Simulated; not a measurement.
Model: Si(100) 2x1 dimer surface, one row of 4 dimers, 5 layers, bottom layer H-capped and fixed, every top atom capped by H; cell 7.7 x 15.3 Å; two neighbouring H replaced by OH; about 5 Å thick over the host's atoms, 24 atoms held; the lower dihydride is canted and the layers over it are shifted sideways by a few tenths of an Å, alike in all states. Method: PBE-D3(BJ) (plane waves to 420 eV, PAW). Sampling: 2x1x1 k points. Some slab states were started with spin and the others were run without it. No spin-orbit coupling. No Hubbard U. Slab thickness, cell and mesh are as stated and are not converged limits. Energies are static: no zero-point or thermal part. Each state was relaxed from one prepared geometry.

One WCl6 a cell is brought to Si(100)-2x1:H with two OH. Relaxed result near the molecule:

| atom | x (Å) | y (Å) | z (Å) |
|---|---|---|---|
| H(30) | 8.896 | 4.359 | 9.023 |
| H(31) | 4.518 | 4.349 | 9.002 |
| H(63) | 4.439 | 7.942 | 9.857 |
| H(65) | 8.101 | 7.996 | 9.525 |
| W(a0) | 6.417 | 5.604 | 11.669 |
| Cl(a1) | 4.178 | 6.270 | 11.403 |
| Cl(a2) | 8.603 | 4.930 | 11.836 |
| Cl(a3) | 6.038 | 5.262 | 13.903 |
| Cl(a4) | 6.718 | 6.007 | 9.385 |
| Cl(a5) | 7.008 | 7.796 | 12.070 |
| Cl(a6) | 5.783 | 3.445 | 11.165 |

What is the adsorption energy against the free WCl6 and the slab before, and how much of it is dispersion?

-0.73 eV (negative: bound); the D3 term gives -0.75 eV of it. Its closest contacts to the rest of the cell: Cl(a1)...H(63) 2.29 Å, Cl(a4)...H(65) 2.43 Å, Cl(a6)...H(31) 2.66 Å.
